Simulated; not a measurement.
Starting structure for H on the 1x1 (10-10) surface of wurtzite GaN (cut with top plane Ga + N), one in a 2x1 cell, started at the site 'hollow Ga'.

Host crystal: wurtzite GaN, with a band gap (PBE, scalar-relativistic without spin-orbit coupling).

```xyz
33
Lattice="6.4370 0.0000 0.0000 0.0000 5.2431 0.0000 0.0000 0.0000 28.5000" Properties=species:S:1:pos:R:3 pbc="T T T"
Ga     1.6092     5.3905     9.8846
Ga     4.8277     5.3905     9.8846
N      1.6092     1.9573     9.6229
N      4.8277     1.9573     9.6229
Ga     0.0000     2.5832    10.4285
Ga     3.2185     2.5832    10.4285
N      0.0000     4.5528    10.5107
N      3.2185     4.5528    10.5107
Ga     0.0000     5.2433    12.4420
Ga     3.2185     5.2433    12.4420
N      0.0000     1.9626    12.3899
N      3.2185     1.9626    12.3899
Ga     1.6092     2.5945    13.2937
Ga     4.8277     2.5945    13.2937
N      1.6092     4.5739    13.3201
N      4.8277     4.5739    13.3201
Ga     1.6092     5.2160    15.2063
Ga     4.8277     5.2160    15.2063
N      1.6092     1.9523    15.1799
N      4.8277     1.9523    15.1799
Ga     0.0000     2.6217    16.0580
Ga     3.2185     2.6217    16.0580
N      0.0000     4.5842    16.1101
N      3.2185     4.5842    16.1101
Ga     0.0000     5.2047    18.0715
Ga     3.2185     5.2047    18.0715
N      0.0000     1.9312    17.9893
N      3.2185     1.9312    17.9893
Ga     1.6092     2.7690    18.6154
Ga     4.8277     2.7690    18.6154
N      1.6092     4.5788    18.8771
N      4.8277     4.5788    18.8771
H      0.8046     0.6335    19.6570
```

All values below come from PBE (plane waves to 420 eV, PAW).

Model: 33-atom slab, 9.3 Å thick at the start under the adsorbate (thin: gaps and levels are the slab's own), 3x4x1 mesh, Fermi-Dirac 0.01 eV, dipole correction, 16 atoms held, the rest relaxed; start symmetry kept, larger cells not searched; spin-polarised, no spin-orbit, no U, no dispersion correction. Held atoms (counted from 1): 1, 2, 3, 4, 5, 6, 7, 8, 9, 10, 11, 12, 13, 14, 15, 16.

### Question
Which atoms move most when this structure relaxes, how far, and what energy is gained?

### Answer
the energy falls by 2.92 eV. The run ends with a moment of 0.8 μB a cell, a value that depends on the mesh. At the end it is bonded to N. In PBE it is, or lies within 0.03 eV of, the lowest of the starts that converged. Moves over a fifth of the largest (Å, atoms counted from 1):

```csv
atom,Δx,Δy,Δz
H33,0.80,-0.96,0.16
Ga29,0.00,-0.20,0.38
```

Path of the relaxation:

| step | E − E_final (eV) |
|---|---|
| 1 | 2.924 |
| 3 | 2.233 |
| 4 | 1.903 |
| 6 | 0.556 |
| 8 | 0.082 |
| 10 | 0.001 |
| 12 | 0.001 |
| 15 | 0.000 |
